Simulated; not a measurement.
This input is the reference run, CoBr2 in the CdI2 type structure (space group P-3m1, No. 164; ferromagnetic), at DFT with r2SCAN+rVV10, PAW potentials and a 500 eV plane-wave cutoff, scalar-relativistic without spin-orbit coupling:

Input:
```yaml
crystal:
  lattice:
    - [3.7195921063, 0, 0]
    - [-1.8597960531, 3.2212612558, 0]
    - [0, 0, 6.085759279]
  atoms:
    - { symbol: Co, position: [0, 0, 0], spin: 2.8 }
    - { symbol: Br, position: [0.3333333333, 0.6666666667, 0.2343626276], spin: 0 }
    - { symbol: Br, position: [0.6666666667, 0.3333333333, 0.7656373724], spin: 0 }
basis: { ecutwfc: 500, ecutrho_ratio: 4, xc_grid: 4, fft_grid_basis: typed }
kpoints: { mp_grid: { grid: [10, 10, 6] } }
hamiltonian:
  xc: r2scan
  dispersion: rvv10
  pseudopotentials: { kind: paw }
magnetization: { spin_polarized: true }
scf: { occupations: { method: fermi_dirac, width: 0.05 } }
output: { forces: true, stress: true }
checkpoint: { write: state.ck, write_every: 1000 }
```

### Question
Write the input for this change: F takes the place of Br on all its sites; the structure is relaxed again.

### Answer
Input:
```yaml
crystal:
  lattice:
    - [3.2979159017, 0, 0]
    - [-1.6489579508, 2.8560789504, 0]
    - [0, 0, 5.3958395777]
  atoms:
    - { symbol: Co, position: [0, 0, 0], spin: 3 }
    - { symbol: F, position: [0.3333333333, 0.6666666667, 0.2343626276], spin: 0 }
    - { symbol: F, position: [0.6666666667, 0.3333333333, 0.7656373724], spin: 0 }
basis: { ecutwfc: 500, ecutrho_ratio: 4, xc_grid: 4, fft_grid_basis: typed }
kpoints: { mp_grid: { grid: [8, 8, 5] } }
hamiltonian:
  xc: r2scan
  dispersion: rvv10
  pseudopotentials: { kind: paw }
magnetization: { spin_polarized: true }
scf: { occupations: { method: fermi_dirac, width: 0.05 } }
relax: { f_tol: 0.01, max_steps: 80, cell: { stress_tol: 0.02 } }
output: { forces: true, stress: true }
```
This is the input that was run first; later rounds refined it; other choices of cell and start are equally valid.

A substituted structure can be a hypothetical phase: it was relaxed in the symmetry of its start and not tested for stability. No Hubbard U is applied, and the spin state is the run's own (CoF2 ferromagnetic; CoBr2 ferromagnetic); such oxides and halides can in reality be antiferromagnetic insulators. CoF2 kept the space group P-3m1 and six F neighbours around each Co on relaxing, but its c axis shrank markedly, from 5.40 Å at the start to 4.15 Å. This layered CoF2 is hypothetical: the real compound has the rutile structure.
